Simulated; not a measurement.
A 63-atom cell of C vacancy in graphite, charge 0, off equilibrium (a step of a relaxation). Computed with PBE-D3(BJ), PAW (plane waves to 420 eV). 3×3×4 Γ-centred k-points, no spin polarisation. The relaxation began from host sites, with small random moves.

```
63
Lattice="9.860 0.000 0.000 -4.930 8.539 0.000 0.000 0.000 6.750" Properties=species:S:1:pos:R:3 pbc="T T T"
C     -0.013    -0.037     5.057
C      0.004     1.457     1.593
C      1.229     0.679     5.063
C     -1.218     2.121     1.664
C     -1.243     2.110     5.057
C     -1.204     3.583     1.659
C     -0.008     2.819     5.059
C     -2.452     4.291     1.676
C     -2.472     4.245     5.073
C     -2.460     5.711     1.705
C     -1.241     4.954     5.072
C     -3.692     6.428     1.777
C     -3.706     6.376     5.079
C     -3.672     7.841     1.981
C     -2.473     7.089     5.079
C      2.451     0.021     1.779
C      2.456    -0.022     5.073
C      2.493     1.449     1.697
C      3.689     0.685     5.074
C      1.233     2.139     1.642
C      1.222     2.108     5.056
C      1.252     3.574     1.655
C      2.458     2.821     5.064
C      0.012     4.288     1.651
C     -0.008     4.243     5.070
C      0.015     5.713     1.664
C      1.224     4.954     5.071
C     -1.220     6.430     1.701
C     -1.240     6.380     5.077
C     -1.226     7.840     1.709
C     -0.007     7.089     5.073
C      4.942     0.026     1.680
C      4.921    -0.024     5.072
C      4.942     1.448     1.678
C      6.153     0.687     5.071
C      3.704     2.155     1.672
C      3.691     2.109     5.069
C      3.713     3.583     1.657
C      4.920     2.821     5.073
C      2.482     4.290     1.657
C      2.455     4.244     5.071
C      2.479     5.733     1.649
C      3.691     4.954     5.069
C      1.251     6.426     1.658
C      1.222     6.378     5.072
C      1.256     7.852     1.660
C      2.458     7.088     5.067
C      7.425     0.041     1.669
C      7.387    -0.026     5.063
C      7.407     1.448     1.665
C      8.620     0.683     5.061
C      6.171     2.158     1.671
C      6.153     2.109     5.070
C      6.175     3.580     1.677
C      7.386     2.821     5.067
C      4.945     4.291     1.673
C      4.920     4.243     5.073
C      4.947     5.718     1.692
C      6.154     4.956     5.076
C      3.733     6.439     1.643
C      3.687     6.378     5.068
C      3.718     7.854     1.582
C      4.917     7.099     5.062
```

Q: Which atoms (counted from 1) feel the largest forces, and how much energy is released by the end of this relaxation?

A: 
| atom | Fx | Fy | Fz | size (eV/Å) |
|---|---|---|---|---|
| C48 | 1.20 | -0.79 | -0.11 | 1.44 |
| C12 | -0.57 | 1.21 | 0.08 | 1.34 |
| C60 | 0.35 | 1.10 | -0.14 | 1.16 |
| C20 | 0.48 | -1.02 | -0.02 | 1.13 |
| C50 | -1.00 | 0.42 | 0.05 | 1.09 |
| C58 | 0.09 | -1.07 | 0.09 | 1.08 |
Relaxation lowers the energy by 0.17 eV.
